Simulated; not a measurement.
Cost and result by functional for the adsorption energy of O on the 1x1 (110) surface of bcc Mo, one in a 2x2 cell, started at the site 'hollow Mo-Mo-Mo', in the program (plane waves, PAW). Single points on the PBE structure, on one kind of machine; costs are rough ratios of the slab run's core time (references not counted) to the cheapest single point. r2SCAN's cost holds its higher cutoff (500 against 420 eV). Differences are taken against r2SCAN for comparison alone: no measured value is at hand, so the table doesn't rank accuracy.

Model: 17-atom slab, 6.5 Å thick at the start under the adsorbate (thin: gaps and levels are the slab's own), 6x6x1 mesh, Fermi-Dirac 0.1 eV, dipole correction, 8 atoms held, the rest relaxed; held to the start's symmetry, so lower structures may exist; no spin, no spin-orbit, no U, no dispersion correction. At the end it is bonded to 3 Mo. In PBE it is, or lies within 0.03 eV of, the lowest of the starts that converged. These notes are the PBE run's. Adsorption energies are against ½ O2(g). A negative adsorption energy means that the adsorbate is more stable on the surface than in its reference.

```
functional                     relative cost  adsorption energy (eV)  less r2SCAN (eV)
-----------------------------  -------------  ----------------------  ----------------
RPBE                                       1                   -3.92              0.55
r2SCAN                                     2                   -4.46              0.00
PBE (the relaxed run's value)              –                   -4.18              0.28
```

The values span 0.55 eV, while the single points' costs differ by a factor of roughly 2. Differences are of unrounded values.

The program is an electronic-structure code.
